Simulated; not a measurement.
Take HgTe in the zinc blende structure (space group F-43m, No. 216) as the base.

```
HgTe
1.0
    0.00000     3.25489     3.25489
    3.25489     0.00000     3.25489
    3.25489     3.25489     0.00000
Te Hg
1 1
Cartesian
  4.88234   4.88234   4.88234
  0.00000   0.00000   0.00000
```

Cartesian axes are those of the cell as printed.

All numbers come from PBEsol, without spin-orbit coupling.

Modification: strain tensor (xx, yy, zz, yz, xz, xy) = (+0.35, −0.69, +0.81, −1.71, +0.84, −0.22) %; the atoms relax in the strained cell.

**Question.** Predict the new energy relative to the base, largest internal atomic displacement and valley order.

**Answer.** The energy rises by 3.6 meV/atom; the largest internal atomic displacement comes out as 0.027 Å; the valley order (the lowest conduction-band minima on the path, energy above the VBM, named in the base's zone) is Γ 0.03 eV; L along [1-1-1] 0.41 eV; L along [111] 0.51 eV; L along [11-1] 0.64 eV.

Spin-orbit coupling, missing from the scalar runs, can matter with Hg and Te. No phonon test of stability was made. All final runs are without spin polarisation.
